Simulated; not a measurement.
A structure of MoSe2 on TaS2 (TaS2 trigonal-prismatic (1H); MoSe2 trigonal-prismatic (1H); facing atoms over hollows or bridges; layers strained to one cell) off equilibrium:

```yaml
crystal:
  lattice:
    - [3.31285, 0.00000, 0.00000]
    - [-1.65642, 2.86901, 0.00000]
    - [0.00000, 0.00000, 27.58000]
  atoms:
    - { symbol: S, position: [0.66667, 0.33333, 0.32632] }
    - { symbol: Ta, position: [0.33333, 0.66667, 0.38325] }
    - { symbol: S, position: [0.66667, 0.33333, 0.44017] }
    - { symbol: Se, position: [0.00000, 0.00000, 0.55257] }
    - { symbol: Mo, position: [0.66667, 0.33333, 0.61313] }
    - { symbol: Se, position: [0.00000, 0.00000, 0.67368] }
```

Calculation: PBE (plane waves to 420 eV, PAW). Scalar-relativistic, without spin–orbit coupling; the runs are not spin-polarised. Its k-point mesh 15×15×1, Fermi–Dirac width 0.05 eV. A dipole correction is on.

Task: What forces act on the atoms (eV/Å, in the order given)?

Result: 
```csv
atom,Fx,Fy,Fz
S1,0.000,0.000,-0.059
Ta2,0.000,0.000,0.024
S3,0.000,0.000,-0.065
Se4,0.000,0.000,0.046
Mo5,0.000,0.000,0.025
Se6,0.000,0.000,0.029
```
